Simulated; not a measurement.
## Cu, response to strain

The parent structure is Cu in the fcc (Cu type) structure (space group Fm-3m, No. 225; a = 3.577 Å; relaxed with 0.1 eV smearing).

Strains are applied to the cell and any free atomic positions relax.

Calculations: r2SCAN (plane waves to 500 eV, PAW, no spin-orbit coupling).

Candidates:
(a) isotropic strain +1.50 %
(b) isotropic strain +1.00 %
(c) isotropic strain +3.00 %
(d) isotropic strain +2.50 %
(e) isotropic strain +0.50 %

Notes on the quantities. energy relative to the base: free energy F.

**Question.** Order them by energy relative to the base, lowest first.

**Answer.** (e) isotropic strain +0.50 % (+1.3 meV/atom), (b) isotropic strain +1.00 % (+5.0 meV/atom), (a) isotropic strain +1.50 % (+11 meV/atom), (d) isotropic strain +2.50 % (+30 meV/atom), (c) isotropic strain +3.00 % (+42 meV/atom)

Whether these cells are dynamically stable was not tested. All final runs are without spin polarisation.

The program is a code for electronic structure.
